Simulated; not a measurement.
Data:

End structure of the (010) surface of C54 TiSi2 (indexed on the bulk cell used here; (100) in the usual Fddd setting, where b is the short axis) in its 1x1 cell (cut with top plane Si, bottom plane Si), outermost plane spacing 0.72 Å in the ideal cut:

```xyz
15
Lattice="4.8070 0.0000 0.0000 2.4035 4.2805 0.0000 0.0000 0.0000 26.0000" Properties=species:S:1:pos:R:3 pbc="T T T"
Si     0.0000     0.0000     8.3215
Ti     1.2018     2.1402     8.9088
Si     2.4035     0.0000     9.5502
Si     3.6053     2.1402    10.0152
Ti     0.0000     0.0000    10.9868
Si     1.2018     2.1402    11.6477
Si     2.4035     0.0000    12.2448
Ti     3.6053     2.1402    13.0000
Si     0.0000     0.0000    13.7552
Si     1.2018     2.1402    14.3523
Ti     2.4035     0.0000    15.0132
Si     3.6053     2.1402    15.9848
Si     0.0000     0.0000    16.4498
Ti     1.2018     2.1402    17.0912
Si     2.4035     0.0000    17.6785
```

Model: 15-atom slab, Si10Ti5, 9.7 Å thick at the start (thin: gaps and levels are the slab's own), 9x9x1 mesh, Fermi-Dirac 0.1 eV, dipole correction, single point; on the structure that PBE left under its start's symmetry; no spin, no spin-orbit, no U.

Problem. Estimate the surface energy (mean of both faces) that r2SCAN, at the PBE geometry returns for this input.

Solution. 1.94 J/m^2

Problem. What work function of the top face does r2SCAN, at the PBE geometry give?

Solution. 4.69 eV
